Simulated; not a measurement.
**Several settings converged on a (100) slab of Ca3AsN (cut from a parent of space group no. 221; 10 atoms in the cell)**

```xyz
10
Lattice="4.7747 0.0000 0.0000 0.0000 4.7747 0.0000 0.0000 0.0000 21.1619" Properties=species:S:1:pos:R:3 pbc="T T T"
Ca     2.3873     0.0000     7.0000
Ca     2.3873     2.3873     9.3873
Ca     0.0000     2.3873     7.0000
As     0.0000     0.0000     9.3873
N      2.3873     2.3873     7.0000
Ca     2.3873     0.0000    11.7746
Ca     2.3873     2.3873    14.1619
Ca     0.0000     2.3873    11.7746
As     0.0000     0.0000    14.1619
N      2.3873     2.3873    11.7746
```

Base method: PBEsol, default PAW files made with PBE (plane waves).

Base settings: basis.ecutwfc = 420 eV; kpoints.mp_grid.grid = 5 5 1; hamiltonian.xc = pbesol; hamiltonian.pseudopotentials = {kind: paw} (the program's default PAW files); scf.occupations.method = fermi_dirac; scf.occupations.width = 0.05 eV.

The count of work is k-points × plane waves × bands × iterations; it is no time. Core times come from one kind of shared machine, to one figure; runs under 30 s give none.

**The vacuum**

The mesh stays at the base's, so the ladder's end is converged at best in this setting alone.

Only quantities that move along the ladder and can be compared are tabulated.

| vacuum between outermost atoms (Å) | free energy less the last step's (meV/atom) | largest difference of a force vector from the last step's (eV/Å) | count of work / last |
|---|---|---|---|
| 3.0 | -196.02 | 1.281 | 0.22 |
| 4.0 | -79.33 | 0.753 | 0.25 |
| 5.0 | -26.72 | 0.369 | 0.30 |
| 6.0 | -8.98 | 0.178 | 0.36 |
| 7.0 | -4.43 | 0.097 | 0.35 |
| 8.0 | -3.15 | 0.068 | 0.41 |
| 10.0 | -2.01 | 0.044 | 0.46 |
| 12.0 | -1.38 | 0.031 | 0.51 |
| 14.0 | -0.99 | 0.022 | 0.57 |
| 17.0 | -0.63 | 0.014 | 0.65 |
| 20.0 | -0.39 | 0.009 | 0.73 |
| 25.0 | -0.15 | 0.003 | 0.78 |
| 30.0 | 0.00 | 0.000 | 1.0 |

Smallest vacuum between outermost atoms (Å) that holds the free energy within 5 meV/atom of the last step, with all finer ones: 7.0, at 0.35 of the last step's count of work; the step before is off by 9.0 meV/atom.

**The k-point mesh**

Only quantities that move along the ladder and can be compared are tabulated.

```tsv
kpoints.mp_grid.grid	free energy less the last step's (meV/atom)	largest difference of a force vector from the last step's (eV/Å)	count of work / last	core time / last (rough)
2 2 1	76.36	0.243	0.055	–
3 3 1	8.55	0.144	0.055	–
4 4 1	1.42	0.089	0.10	–
5 5 1	0.23	0.034	0.10	–
6 6 1	-0.10	0.018	0.18	0.3
7 7 1	-0.24	0.016	0.18	0.2
8 8 1	-0.21	0.009	0.27	0.3
10 10 1	-0.11	0.002	0.38	0.5
11 11 1	-0.08	0.001	0.38	0.5
13 13 1	-0.03	0.001	0.51	0.7
15 15 1	-0.01	0.001	0.65	0.8
18 18 1	0.00	0.000	1.0	1
```

Coarsest kpoints.mp_grid.grid that holds the free energy within 5 meV/atom of the last step, with all finer ones: 4 4 1, at 0.10 of the last step's count of work; the step before is off by 8.5 meV/atom.

Coarsest kpoints.mp_grid.grid that holds the forces within 0.02 eV/Å of the last step, with all finer ones: 6 6 1, at 0.18 of the last step's count of work and about 0.3 of the last step's time; the step before is off by 0.034 eV/Å.

**The depth of the slab**

On the (100) slab of Ca3AsN (cut from a parent of space group no. 221; 5 atoms in the cell), and deeper slabs.

Surface energy = (E_slab − N e_bulk)/2A, with e_bulk from the bulk crystal on its finest mesh (120 k-points); errors per atom of slab and bulk, whose meshes differ, grow with N.

The mesh stays at the base's, so the ladder's end is converged at best in this setting alone.

Only quantities that move along the ladder and can be compared are tabulated.

| atoms | unrelaxed surface energy (J/m²) | count of work / last | core time / last (rough) |
|---|---|---|---|
| 5 | 0.931 | 0.036 | – |
| 10 | 1.054 | 0.11 | – |
| 15 | 1.085 | 0.28 | 0.3 |
| 20 | 1.095 | 0.48 | 0.5 |
| 25 | 1.101 | 0.69 | 0.9 |
| 30 | 1.104 | 1.0 | 1 |

Smallest size that holds the unrelaxed surface energy within 0.1 J/m² of the last step, with all finer ones: 10, at 0.11 of the last step's count of work; the step before is off by 0.17 J/m².

On the base run: the starting cell comes from a database of computed structures (which also holds hypothetical and non-ambient phases and stackings), without a prior relaxation at this level. The slab is cut from that crystal, and its faces are unrelaxed. Its lattice was rescaled by up to half a per cent. Spin polarisation is off, though cut faces can carry moments; the slab shows no gap. The two faces of this cut differ, and no dipole correction was used. In the base run, forces exceed 1 eV/Å.

Keys are those of the program.
